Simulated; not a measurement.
Take SiS₂ (space group I-42d, No. 122; a = 5.556 Å, c = 8.694 Å) as the base.

Method: r2SCAN (PAW, no spin-orbit coupling), earlier PAW set.

Base values:

The gap character is indirect, S₀ → Γ and the volume per atom comes out as 22.37 Å³.

Now apply this change: a negative pressure, −2 GPa.

### Question
How does this affect the gap character and volume per atom?

### Answer
Among the sampled k-points (8×8×8 mesh and band path), the gap character becomes direct at k = (3/8, -3/8, 3/8) in the run's primitive reciprocal basis (base: indirect, S₀ → Γ). The conduction-band minimum has left Γ for the region near S₀, where the valence-band maximum lies; the exact extrema may sit between sampled points at slightly different k; the volume per atom rises by 1.96 Å³ (22.37 Å³ → 24.33 Å³).

Load acts through the strain it causes; cell and atoms are relaxed under it. No phonon test of stability was made.
